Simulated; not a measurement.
**How far PBE and PBEsol part for GaN, 3 layers**

Take GaN in the zinc blende structure (space group F-43m, No. 216; a = 4.549 Å) as the base. Axes: x, y, z lie along the cube axes.

(Cell as relaxed with PBE.)

Levels (PAW, earlier PAW set): PBE (420 eV, without spin-orbit coupling); PBEsol (420 eV, no spin-orbit coupling).

Each level relaxes its own structure.

```
base                      PBE    PBEsol
-------------------  --------  --------
volume per atom      11.77 Å³  11.38 Å³
lattice parameter a   4.549 Å   4.498 Å
band gap              1.54 eV   1.70 eV
```

Perturbation: a free-standing slab of 3 layers (6 atoms, 2 a layer) is cut normal to [110], with 15 Å of vacuum and the in-plane cell held at bulk.

```tsv
quantity	PBE	PBEsol
band gap	1.21 eV	(withheld)
excess energy per area of both faces (slab less bulk energy over the cell's area: twice a surface energy)	3.54 J/m²	(withheld)
shortest interatomic distance	1.863 Å	(withheld)
smallest direct gap	1.69 eV	(withheld)
```

### Question
Predict the PBEsol column.

### Answer

- band gap, PBEsol: 1.29 eV
- excess energy per area of both faces (slab less bulk energy over the cell's area: twice a surface energy), PBEsol: 4.03 J/m²
- shortest interatomic distance, PBEsol: 1.845 Å
- smallest direct gap, PBEsol: 1.74 eV

PBE's band gap lies 0.08 eV below PBEsol's; PBE's excess energy per area of both faces lies 0.496 J/m² below PBEsol's; PBE's shortest interatomic distance lies 0.018 Å above PBEsol's (1.0 %); PBE's smallest direct gap lies 0.05 eV below PBEsol's. Neither level is exact; PBEsol is the comparison here, not a measurement.

The excess energy carries the mismatch between the slab's and the bulk's meshes. Whether these cells are dynamically stable was not tested. This is not the structure that GaN has at room temperature and ambient pressure.
